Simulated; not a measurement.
YN (model structure, started from the FeSi type, Fm-3m, No. 225, 8 atoms in the cell) was calculated with PBE-D3(BJ) (plane waves, PAW).

Run with plane-wave cutoff 500 eV, 8×8×8 k mesh, Fermi–Dirac smearing 0.05 eV, scalar-relativistic PAW data made under PBE.

Cell (relaxed at this level):

```xyz
8
Lattice="4.8689 0.0000 0.0000 0.0000 4.8689 0.0000 0.0000 0.0000 4.8689" Properties=species:S:1:pos:R:3 pbc="T T T"
Y      1.2172     1.2172     1.2172
Y      3.6516     1.2172     3.6517
Y      3.6517     3.6516     1.2172
Y      1.2172     3.6517     3.6516
N      3.6517     3.6517     3.6517
N      1.2173     3.6516     1.2171
N      1.2171     1.2173     3.6516
N      3.6516     1.2171     1.2173
```

Task: Give the computed band gap.

Result: 
* **band gap**: 0.17 eV (on the SCF k mesh)

Spin–orbit coupling is not included.

Static lattice: no zero-point or thermal effects.

The result took roughly 40 core-seconds.

A model structure was made by putting elements into a prototype or built by hand; here it ended with the formula and space group of a phase in our tables.

The program is a quantum-chemistry and plane-wave code.
